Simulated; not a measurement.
Model: alpha-Al2O3(0001), fully hydroxylated, (sqrt3 x sqrt3)R30 cell, 3 oxygen layers, lowest OH layer fixed; cell 8.3 x 8.3 Å at 120°; about 4 Å thick over the host's atoms, 18 atoms held. Level of theory: PBE-D3(BJ) (plane waves to 420 eV, PAW). Sampling: 1x1x1 k points. The slab states were run without spin polarisation. Slab thickness, cell and mesh are as stated and are not converged limits. All energies are electronic energies at 0 K, without vibrations. Each state was relaxed from one prepared geometry.

One H2O a cell is brought to the surface left by an earlier step (the surface fragment of BF3 exchanges a second ligand with a neighbouring O-H group), after HF has left. Relaxed result near the molecule:

```
atom     x (Å)  y (Å)  z (Å)
------  ------  -----  -----
O(1)    -1.976  2.824  6.362
O(2)    -4.060  6.928  6.179
O(3)    -3.839  4.171  6.260
O(5)    -1.561  8.356  6.192
O(6)    -1.596  5.400  6.094
O(7)    -4.092  1.246  6.151
Al(9)   -2.469  1.392  5.308
Al(10)  -4.778  5.463  5.355
Al(13)  -2.378  4.163  4.882
O(16)   -3.142  2.670  4.013
H(50)   -3.087  6.977  6.090
H(53)   -1.295  8.637  7.080
H(54)   -1.833  5.581  7.031
H(55)   -4.697  2.014  6.112
B(a0)   -3.047  3.379  7.023
F(a1)   -3.250  3.220  8.349
O(c0)   -2.637  6.182  8.519
H(c1)   -2.994  5.409  8.988
H(c2)   -3.395  6.528  7.996
```

Question: What is the adsorption energy against the free H2O and the slab before, and how much of it is dispersion?

Answer: -0.60 eV (negative: bound); the D3 term gives -0.17 eV of it. Its closest contacts to the rest of the cell: O(c0)...H(54) 1.80 Å, H(c2)...O(2) 1.98 Å, H(c2)...H(50) 1.98 Å.
